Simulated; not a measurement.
A self-consistent single point of SiO2 (C2/c, 12 atoms in the cell) with the unnamed code

Computed with HSE06, default PAW files made with PBE (plane waves; the unnamed code).

The input file:

Unnamed-code input:
```yaml
crystal:
  lattice:
    - [4.489678, -2.456946, 0.000000]
    - [4.489678, 2.456946, 0.000000]
    - [-3.385179, 0.000000, 8.110338]
  atoms:
    - { symbol: Si, position_ang: [-1.067391, 0.678265, 6.595084] }
    - { symbol: Si, position_ang: [6.661568, -0.678265, 1.515254] }
    - { symbol: Si, position_ang: [4.968978, 0.678265, 5.570423] }
    - { symbol: Si, position_ang: [0.625199, -0.678265, 2.539915] }
    - { symbol: O, position_ang: [-0.081738, -0.613745, 6.559398] }
    - { symbol: O, position_ang: [5.675915, 0.613745, 1.550940] }
    - { symbol: O, position_ang: [3.983325, -0.613745, 5.606109] }
    - { symbol: O, position_ang: [1.610852, 0.613745, 2.504229] }
    - { symbol: O, position_ang: [3.643383, 2.235575, 2.027585] }
    - { symbol: O, position_ang: [1.950794, -2.235575, 6.082754] }
    - { symbol: O, position_ang: [2.244839, 1.228473, 0.000000] }
    - { symbol: O, position_ang: [0.552249, -1.228473, 4.055169] }
basis:
  ecutwfc: 420.0
kpoints:
  mp_grid: { grid: [3, 3, 2] }
hamiltonian:
  xc: hse06
  pseudopotentials: { kind: paw }
scf:
  occupations: { method: fermi_dirac, width: 0.05 }
output:
  forces: true
  eigenvalues: true
  stress: true
```

Log, with long lists cut:

```
WARN the atoms were moved onto the symmetric positions of the space group found under crystal.symmetry.tolerance 1.0e-5 (fractional …
WARN output.stress: scf.convergence.dr2_threshold = 1e-7 eV (the SCF's general default) is looser than the 1.2e-9 eV advised for a printed stress (1e-10 eV for …
WARN output.stress: scf.exx.energy_threshold = 1e-6 eV is looser than the 1.2e-7 eV advised for a stress under a hybrid functional (1e-8 eV for each atom of …
WARN dft: RAYON_NUM_THREADS=1 ignored (pool sized by the plan → 1); use --threads N
Pseudopotentials: kind: paw
Pseudopotential: Si, paw, valence charge 4
Pseudopotential: O, paw, valence charge 6
Crystal: 12 atoms, lattice volume = 178.929 Å³
Basis set: ecut = 420 eV, 3509 PW (Γ), exchange–correlation on 72×72×120 points (8 copies of the dense FFT grid, shifted against one another)
Bands: 44, of which v1, the nominal top of the filled ones, is band 32 counted from 1 (31 counted from 0)
Symmetry: 4 space group operations
Space group: C2/c (ITA 15), of the structure as read, at distance tolerance 5.6e-5 Å
k-points: 8 of 18
PAW frozen core: Si, regenerated for the run's functional, and the local potential with it
PAW frozen core: O, regenerated for the run's functional, and the local potential with it
Initial density: superposition of atomic densities (neutral atoms: chi_scale 0, normalization atom), corrected by the library's trained network
Initial wavefunctions: pseudopotential atomic-orbital guess
Eigensolver: davidson
Functional: x = pbe(κ = 0.804, μ = 0.2195149727645171), c = pbe(β = 0.06672455060314922), warm-up for x = pbe(κ = 0.804, μ = 0.2195149727645171) + 0.25 (exact − pbe) at short range (hse, ω = 0.20786987370883472 Å⁻¹), c = pbe(β = [...]
   [... inner SCF lines left out ...]
SCF 1 stopped early in 3 iterations: F = -7096.344154 eV  dr2 = 6.58e-5
Functional: x = pbe(κ = 0.804, μ = 0.2195149727645171) + 0.25 (exact − pbe) at short range (hse, ω = 0.20786987370883472 Å⁻¹), c = pbe(β = 0.06672455060314922); HSE06 as pw.x's `hse` composes it (authors' and Libxc's form: `xc: wpbeh`)
Exchange kernel: α = 0.2500, screened, ω = 0.2079 Å⁻¹, Wigner–Seitz truncation, v(0) = 1028.0982 eV·Å³, q-mesh 3×3×2, nearest image of the exchange supercell L = 14.74 Å, pair-density grid 24×24×40, without the augmentation charges, whose exchange [...]
SCF 2 stopped early in 6 iterations: F = -7097.678020 eV  dr2 = 6.47e-6
hybrid outer 1: dexx = +2.227e-2 eV, tail = 4.30e-5 eV
Exchange kernel: α = 0.2500, screened, ω = 0.2079 Å⁻¹, Wigner–Seitz truncation, v(0) = 1028.0982 eV·Å³, q-mesh 3×3×2, nearest image of the exchange supercell L = 14.74 Å, pair-density grid 24×24×40, without the augmentation charges, whose exchange [...]
SCF 3 converged in 5 iterations: F = -7097.678160 eV  dr2 = 3.93e-9
hybrid outer 2: dexx = +5.945e-7 eV, tail = 1.50e-8 eV, Δε = 1.52e-3 eV (about 3.45e-5 eV left of the loop's levels), ΔF = 4.52e-3 eV/Å (tail 4.26e-4)
hybrid SCF converged: 2 outer / 11 inner (+3 warm-up), last move |dexx| = 5.95e-7 eV, tail = 1.50e-8 eV
Stability not checked (fock_operator)
Free energy (F): -7097.678160 eV
Frozen-core exchange: fock
Harris-Foulkes:  -7097.678160 eV  (|F-HF|=2.47e-9)
Internal energy: -7097.678160 eV  (E = F + TS)
E sigma→0 (E₀):  -7097.678160 eV
Fermi energy:    3.400714 eV
--- Per-component energies (eV) ---
  E_band       = -486.414270
  E_kinetic    = 1614.388735
  E_local      = -4587.263805  (includes V_loc(G=0)·N_el)
  E_nonlocal   = 468.007710
  E_hartree    = 1696.648082
  E_xc         = -656.031315
  E_vxc        = -755.453452  (∫ρ·V_xc dr)
  E_exx        = -183.881735  (= α·E_x^exact, valence–valence)
  E_paw        = -3302.444372  (= ΣΔE_a)
  E_vpaw       = -251.647694  (= ΣTr[D̂ρ^β])
  E_aug_tail   = 0.020629  (compensation charges beyond the density's cutoff)
  E_ewald      = -2146.672347
  E_core_change = -0.449744  (= ΣΔE_core)
  E_smearing   = -0.000000  (= −TS)
  E_closure    = 0.000002  (closes the sum)
  Σ components = -7097.678160   (vs F -7097.678160, Δ=-9.09e-13)
--- Forces (eV/Å), atoms counted from 1 ---
  atom   1  Si     0.00785930     0.02702280     0.00284446
  atom   2  Si    -0.00785930    -0.02702280    -0.00284446
  atom   3  Si    -0.00785930     0.02702280    -0.00284446
  atom   4  Si     0.00785930    -0.02702280     0.00284446
  atom   5  O     -0.15522361     0.06307574    -0.27646056
  atom   6  O      0.15522361    -0.06307574     0.27646056
  atom   7  O      0.15522361     0.06307574     0.27646056
  atom   8  O     -0.15522361    -0.06307574    -0.27646056
  atom   9  O      0.00000000    -0.27156118     0.00000000
  atom  10  O      0.00000000     0.27156118     0.00000000
  atom  11  O     -0.00000000     0.00000000     0.00000000
  atom  12  O     -0.00000000     0.00000000     0.00000000
  max |Σ_I F_I| component: 2.52e-29 eV/Å
--- Stress (GPa, compression-positive) ---
       -3.918733       0.000000      -0.039802
        0.000000      -3.901998       0.000000
       -0.039799       0.000000      -3.836752
  P = ⅓ Tr σ = -3.8858 GPa (-38.858 kbar)
  The stress holds the Pulay correction. Without it, at fixed plane waves, as pw.x and ABINIT print it: P = -4.2536 GPa
--- Band table (eV; the first three rows and the last of 8) ---
  k-point 0: bands = ["-21.1089", "-20.6513", "-19.6832", "-19.0198", "-18.9729", "-18.9676", "-18.9648", "-18.9491", "-10.2149", "-8.9436", "-7.0658", "-6.2935", "-6.0729", "-5.8577", "-5.7551", "-5.6302", "-3.2897", "-3.2414", "-2.9204", [...]
  k-point 1: bands = ["-20.9255", "-20.9255", "-19.3032", "-19.3032", "-18.9678", "-18.9678", "-18.9655", "-18.9655", "-9.6777", "-9.6777", "-6.5682", "-6.5682", "-5.9422", "-5.9422", "-5.7398", "-5.7398", "-3.1569", "-3.1569", "-2.7195", "-2.7195", [...]
  k-point 2: bands = ["-20.8054", "-20.4189", "-19.9109", "-19.4272", "-19.0419", "-19.0146", "-18.9824", "-18.9720", "-9.4956", "-8.4968", "-7.5642", "-6.5827", "-6.0285", "-5.6776", "-5.5333", "-5.4383", "-3.5545", "-3.3023", "-2.9426", "-2.8935", [...]
  k-point 7: bands = ["-20.4167", "-20.4167", "-19.9092", "-19.9092", "-19.0376", "-19.0376", "-18.9876", "-18.9876", "-8.6589", "-8.6589", "-7.2539", "-7.2539", "-5.7962", "-5.7962", "-5.4208", "-5.4208", "-3.4974", "-3.4974", "-2.9959", "-2.9959", [...]
```

The run converged, with 14 iterations in all over 3 SCF loops.

The starting cell comes from a database of computed structures (which also holds hypothetical and non-ambient phases and stackings), without a prior relaxation at this level. Its lattice was rescaled by a random factor within 2.5 % of one. With a pressure of about -4 GPa the cell is away from its equilibrium volume at this level. The unnamed code's pressure includes its estimate of the finite-basis (Pulay) stress.

Cost on one core of a shared machine: roughly 60 s.
